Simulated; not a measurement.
Take Mg in the hcp (Mg type) structure (space group P6_3/mmc, No. 194; a = 3.166 Å, c = 5.188 Å) as the base.

The other end (x = 1) is Al in the hcp (Mg type) structure (space group P6_3/mmc, No. 194; a model cell, its experimental status unchecked): 16.32 Å³/atom, gap zero; this end may not be an ambient phase.

Method: DFT with PBEsol, PAW potentials and a 420 eV plane-wave cutoff, without spin-orbit coupling, earlier PAW set.

Base values:

```
Item                Value
---------------  --------
Volume per atom  22.52 Å³
```

Perturbation: Al replaces 62.5 % of the Mg, ordered in a cell of 8 atoms (starting symmetry P3m1) and fully relaxed.

Starting cell:

```xyz
8
Lattice="-1.4865 -2.5747 0.0000 -1.4865 2.5747 0.0000 0.0000 0.0000 -19.4854" Properties=species:S:1:pos:R:3 pbc="T T T"
Al    -1.4865    -0.8582   -15.8319
Al    -1.4865    -0.8582   -10.9605
Al    -1.4865    -0.8582    -6.0892
Mg    -1.4865    -0.8582    -1.2178
Mg    -1.4865     0.8582   -18.2676
Mg    -1.4865     0.8582   -13.3962
Al    -1.4865     0.8582    -8.5249
Al    -1.4865     0.8582    -3.6535
```

**Question.** What does the calculation give for the mixing energy and volume per atom after the change?

**Answer.** The mixing energy is +0.04 eV/atom (to 0.01 eV only: unlike meshes or grids) (against an end that may be hypothetical); the volume per atom decreases by 4.16 Å³, from 22.52 Å³ to 18.36 Å³.

These are small ordered cells, not random alloys; other orderings at the same x differ. Whether these cells are dynamically stable was not tested. This is not the structure that Al has at room temperature and ambient pressure.
